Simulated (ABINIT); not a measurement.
# Worked example: self-consistent single point of KCaCl3 (Cm, 5 atoms in the cell) in ABINIT

Method of the run: PBEsol, norm-conserving pseudopotentials (PseudoDojo nc-sr-04 PBEsol standard) (plane waves; ABINIT).

Input as run:

```
# KCaCl3, PseudoDojo nc-sr-04 PBEsol standard
pp_dirpath "./"
pseudos "K.upf, Ca.upf, Cl.upf"
acell 3*1.0 Angstrom
rprim
         3.8228650000   -3.8243150000    0.0000000000
         3.8228650000    3.8243150000   -0.0000000000
        -0.0005280000   -0.0000000000    5.4065200000
natom 5
ntypat 3
znucl 19 20 17
typat 1 2 3 3 3
xcart
         7.6302928371   -0.0000000000    5.4064118696
         3.8064763188   -0.0000000000    2.6232975692
         5.7146988953    1.9270723285    2.6101597256
         5.7146988953   -1.9270723285    2.6101597256
         3.8780822178   -0.0000000000    5.3261791128
      Angstrom
ecut 37
occopt 1
nband 23
kptopt 1
ngkpt 3 3 3
nshiftk 1
shiftk 0 0 0
nstep 60
tolvrs 1.0e-10
prtwf 0
prtden 0
```

Log, with long lists cut:

```
 Symmetries : space group Cm (#  8); Bravais mC (1-face-center monocl.)

 -outvars: echo values of preprocessed input variables --------
            acell      1.8897261329E+00  1.8897261329E+00  1.8897261329E+00 Bohr
             ecut      3.70000000E+01 Hartree
              ixc     -116133
         kptrlatt        3    0    0      0    3    0      0    0    3
          kptrlen      3.06505265E+01
            natom           5
            nband          23
            ngfft          60      60      60
             nkpt          10
            nstep          60
             nsym           2
           ntypat           3
            rprim      3.8228650000E+00 -3.8243150000E+00  0.0000000000E+00
                       3.8228650000E+00  3.8243150000E+00 -0.0000000000E+00
                      -5.2800000000E-04 -0.0000000000E+00  5.4065200000E+00
          spgroup           8
           tolvrs      1.00000000E-10
            typat      1  2  3  3  3
             xred      9.9805000001E-01  9.9805000001E-01  9.9998000000E-01
                       4.9789000000E-01  4.9789000000E-01  4.8521000000E-01
                       4.9552000001E-01  9.9942000001E-01  4.8278000000E-01
                       9.9942000001E-01  4.9552000001E-01  4.8278000000E-01
                       5.0729000000E-01  5.0729000000E-01  9.8514000000E-01
            znucl       19.00000   20.00000   17.00000

== DATASET  1 ==================================================================

 Real(R)+Recip(G) space primitive vectors, cartesian coordinates (Bohr,Bohr^-1):
 R(1)=  7.2241679 -7.2269080  0.0000000  G(1)=  0.0692121 -0.0691859  0.0000068
 R(2)=  7.2241679  7.2269080  0.0000000  G(2)=  0.0692121  0.0691859  0.0000068
 R(3)= -0.0009978  0.0000000 10.2168421  G(3)=  0.0000000  0.0000000  0.0978776
 Unit cell volume ucvol=  1.0668099E+03 bohr^3
 Angles (23,13,12)=  9.00039559E+01  9.00039559E+01  9.00217280E+01 degrees

 getcut: wavevector=  0.0000  0.0000  0.0000  ngfft=  60  60  60
         ecut(hartree)=     37.000   => boxcut(ratio)=   2.14437

12 -116133 2 -1 2250                          pspcod,pspxc,lmax,lloc,mmax
     nproj     2     2     2

12 -116133 2 -1 1746                          pspcod,pspxc,lmax,lloc,mmax
     nproj     2     2     2

12 -116133 2 -1 1028                          pspcod,pspxc,lmax,lloc,mmax
     nproj     2     2     2

   1.90603777E+03                                ecore*ucvol(ha*bohr**3)

_setup2: Arith. and geom. avg. npw (full set) are   11455.667   11455.623

--- !BeginCycle
solver: {iscf: 7, nstep: 60, nline: 4, wfoptalg: 0, }
tolerances: {tolvrs: 1.00E-10, }
...

     iter   Etot(hartree)      deltaE(h)  residm     vres2
 ETOT  1  -118.05189094826    -1.181E+02 3.907E-02 3.151E+02
 ETOT  2  -118.11268024568    -6.079E-02 1.485E-02 6.841E+01
 ETOT  3  -118.11775758456    -5.077E-03 3.061E-03 2.078E+01
 ETOT  4  -118.11819404777    -4.365E-04 1.904E-03 3.297E+00
 ETOT  5  -118.11825877255    -6.472E-05 9.680E-04 2.666E-01
 ETOT  6  -118.11826420924    -5.437E-06 8.384E-04 1.868E-02
   [... 4 lines left out ...]
 ETOT 11  -118.11826486690    -2.920E-11 1.477E-04 4.010E-08
 ETOT 12  -118.11826486690    -2.572E-12 8.432E-05 1.362E-08
 ETOT 13  -118.11826486690     6.168E-12 7.662E-05 2.479E-09
 ETOT 14  -118.11826486690    -3.951E-12 5.588E-05 1.916E-10
 ETOT 15  -118.11826486690    -1.890E-12 3.883E-05 1.941E-11

 At SCF step   15       vres2   =  1.94E-11 < tolvrs=  1.00E-10 =>converged.

 Cartesian components of stress tensor (hartree/bohr^3)
  sigma(1 1)=  4.53650235E-05  sigma(3 2)=  0.00000000E+00
  sigma(2 2)=  4.52911050E-05  sigma(3 1)= -4.41920134E-08
  sigma(3 3)=  4.54288285E-05  sigma(2 1)=  0.00000000E+00

 ----iterations are completed or convergence reached----

 reduced coordinates (array xred) for    5 atoms
       0.998050000005      0.998050000005      0.999980000000
       0.497889999997      0.497889999997      0.485210000000
       0.495520000005      0.999420000005      0.482780000000
       0.999420000005      0.495520000005      0.482780000000
       0.507290000003      0.507290000003      0.985140000000
 cartesian forces (eV/Angstrom) at end:
    1     -0.01332062408410    -0.00000000000000     0.02492148542924
    2      0.04847742820873    -0.00000000000000     0.01105108329741
    3     -0.01070674129956    -0.01277311376813    -0.01663502064172
    4     -0.01070674129956     0.01277311376813    -0.01663502064172
    5     -0.01374332152551    -0.00000000000000    -0.00270252744321
 frms,max,avg= 1.7465988E-02 4.8477428E-02   1.014E-05  0.000E+00 -6.343E-06 e/A
 length scales=  1.889726132886  1.889726132886  1.889726132886 bohr
              =  1.000000000000  1.000000000000  1.000000000000 angstroms
 Fermi (or HOMO) energy (hartree) =  -0.01081   Average Vxc (hartree)=  -0.28573
 Eigenvalues (hartree) for nkpt=  10  k points:
 kpt#   1, nband= 23, wtk=  0.03704, kpt=  0.0000  0.0000  0.0000 (reduced coord)
  -1.40222   -1.04274   -0.70879   -0.70878   -0.70877   -0.47730   -0.46437   -0.46429
  -0.43694   -0.43694   -0.43691   -0.06563   -0.06560   -0.06556   -0.02458   -0.02455
  -0.02454   -0.01650   -0.01642   -0.01639    0.16451    0.19782    0.19795
 prteigrs : prtvol=0 or 1, do not print more k-points.

--- !EnergyTerms
comment             : Components of total free energy in Hartree
kinetic             :  4.01965896574645E+01
hartree             :  2.85198707213028E+01
xc                  : -2.69797651846897E+01
Ewald energy        : -7.37148942323444E+01
psp_core            :  1.78667050185105E+00
local_psp           : -1.02118318451373E+02
non_local_psp       :  1.41915821208842E+01
total_energy        : -1.18118264866904E+02
total_energy_eV     : -3.21416144617049E+03
band_energy         : -1.53447611846356E+01
...

-Cartesian components of stress tensor (GPa)         [Pressure= -1.3346E+00 GPa]
- sigma(1 1)=  1.33468485E+00  sigma(3 2)=  0.00000000E+00
- sigma(2 2)=  1.33251009E+00  sigma(3 1)= -1.30017370E-03
- sigma(3 3)=  1.33656205E+00  sigma(2 1)=  0.00000000E+00

 Calculation completed.
```

The run converged in 15 iterations.

The starting cell comes from a database of computed structures (which also holds hypothetical and non-ambient phases and stackings), without a prior relaxation at this level.

Cost on one core of a shared machine: roughly 90 s.
